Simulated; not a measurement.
Consider HgTe in the zinc blende structure (space group F-43m, No. 216; a = 6.651 Å).

The other end (x = 1) is CdTe in the zinc blende structure (space group F-43m, No. 216): 36.23 Å³/atom, gap 0.59 eV.

Level of theory: PBE, PAW, 420 eV (without spin-orbit coupling).

Cd replaces a fraction x of Hg; each row is one arrangement (x, atoms in the cell, starting space group or random), fully relaxed.

One change was made to it. Results:

| quantity | base | after |
|---|---|---|
| band gap | zero | 0.18 eV |
| mean first-shell distances | – | Hg–Te 2.878 Å (end compound 2.880 Å), Cd–Te 2.867 Å (end compound 2.866 Å) |

Q: Which of these changes matches the shifts?
A. x(Cd) = 0.75, 8 atoms, P-4m2
B. x(Cd) = 0.5, 8 atoms, P-4m2
C. x(Cd) = 0.5, 8 atoms, I-42d

A: A, x(Cd) = 0.75, 8 atoms, P-4m2. For comparison, the band gap in the other runs: x(Cd) = 0.5, 8 atoms, I-42d gives zero; x(Cd) = 0.5, 8 atoms, P-4m2 gives zero.

Each cell is one ordered arrangement of few atoms, which overstates ordering effects compared with a random alloy. Spin-orbit coupling, missing from the scalar runs, can matter with Hg and Te. Whether these cells are dynamically stable was not tested. All final runs are without spin polarisation. The zero or small gap of Cd3HgTe4, HgTe and CdHgTe2 can change with the level of theory.
